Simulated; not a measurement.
**SnS2: point defects**

The reference is a 9-atom supercell of SnS₂ in the CdI2 type structure (space group P-3m1, No. 164; a = 3.669 Å, c = 5.806 Å; layered, stacked along the Cartesian z axis) at its relaxed geometry.

One neutral defect a cell, atoms relaxed at fixed cell.

Computed with PBE-D3(BJ), spin-orbit coupling left out.

```csv
change,largest displacement of a host atom from its site in the perfect cell,pressure
perfect supercell,–,0.0 GPa
Sn vacancy,0.11 Å,-2.8 GPa
"Sn on a S site (antisite), symmetric start",0.21 Å,2.5 GPa
Pb on a S site,0.46 Å,5.1 GPa
S interstitial (started 2.55 Å from the nearest host atom),0.81 Å,7.7 GPa
Li interstitial (started 2.55 Å from the nearest host atom),0.19 Å,2.5 GPa
```

The perfect crystal is non-magnetic; other spin states of the defect cells were not ruled out. The cell is small, so the values are those of an ordered compound at a high defect concentration; dilute-limit values will differ. A case with no gap was solved on a k-mesh chosen for an insulator, which is coarse for it. Defects with a symmetric start kept the site's symmetry and may sit on a saddle; the others started slightly shaken. Seeded moments were not kept for Sn on a S site (antisite), Pb on a S site, S interstitial (started 2.55 Å from the nearest host atom) and Li interstitial (started 2.55 Å from the nearest host atom).
